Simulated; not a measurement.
```yaml
crystal:
  lattice:
    - [4.05263, 0.00000, 0.00000]
    - [-2.02632, 3.50968, 0.00000]
    - [0.00000, 0.00000, 26.65901]
  atoms:
    - { symbol: Ga, position: [0.00000, 0.00000, 0.00021] }
    - { symbol: As, position: [0.00000, 0.00000, 0.09395] }
    - { symbol: Ga, position: [0.66667, 0.33333, 0.12524] }
    - { symbol: As, position: [0.66667, 0.33333, 0.21842] }
    - { symbol: Ga, position: [0.33333, 0.66667, 0.24983] }
    - { symbol: As, position: [0.33333, 0.66667, 0.34358] }
    - { symbol: Ga, position: [0.66667, 0.33333, 0.37506] }
    - { symbol: As, position: [0.66667, 0.33333, 0.46872] }
    - { symbol: Ga, position: [0.33333, 0.66667, 0.50021] }
    - { symbol: As, position: [0.33333, 0.66667, 0.59395] }
    - { symbol: Ga, position: [0.66667, 0.33333, 0.62524] }
    - { symbol: As, position: [0.66667, 0.33333, 0.71842] }
    - { symbol: Ga, position: [0.00000, 0.00000, 0.74983] }
    - { symbol: As, position: [0.00000, 0.00000, 0.84358] }
    - { symbol: Ga, position: [0.66667, 0.33333, 0.87506] }
    - { symbol: As, position: [0.66667, 0.33333, 0.96872] }
```

Method: PBE (plane waves to 420 eV, PAW). Scalar-relativistic, without spin–orbit coupling; PBE gaps are too small against experiment. Its k-point mesh 12×12×2, Fermi–Dirac width 0.01 eV.

Question: Which polytype is this, and how does it compare with the cubic form?

Answer: GaAs 8H (hchhhchh), stacking ACBCBCAC, hexagonality 75 %, space group P6_3mc (a stacking that need not occur in nature); +8.8 meV/atom against 3C, layer spacing over a = 0.8223 (ideal 0.8165).
